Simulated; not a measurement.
**Step by step: energy of configuration A over configuration B**

Consider the energy of configuration A over configuration B. The value is E(A) − E(B).

A: a supercell of 64 sites of Si (diamond, Fd-3m) with Ge on a Si site (4 Si at 2.41 Å); C on a Si site (4 Si at 2.03 Å); the closest two of these centres are 4.5 Å apart; spin state with PBE: run without spin.

B: a supercell of 64 sites of Si (diamond, Fd-3m) with Ge on a Si site (4 Si at 2.41 Å); C on a Si site (4 Si at 2.03 Å); the closest two of these centres are 5.5 Å apart; spin state with PBE: run without spin.

The program with PAW potentials; structures come from PBE relaxations, nuclei static, no net charge. The program runs with its default PAW set. Larger cells are relaxed from a start prepared with the learned potential CHGNet till forces fall under 0.03 eV/Å, which some starts already meet. A dispersion term (D3(BJ), or D4 for r2SCAN) was computed beside these levels and is taken off wherever the name lacks it. Cell A has symmetry Cm and got no random move, so less symmetric positions, which may lie lower, weren't tried. Cell B has symmetry P-42m and got no random move, so less symmetric positions, which may lie lower, weren't tried.

Total energies of the cells in eV, at zero smearing width. They compare only within one column; the weights balance every element.

```
cell                atoms  weight           PBE
------------------  -----  ------  ------------
A: Si:C_Si + Ge_Si     64      +1  -43964.32301
B: Si:C_Si + Ge_Si     64      −1  -43964.33558
```

PBE: (-43964.32301) − (-43964.33558) = 0.013 eV.
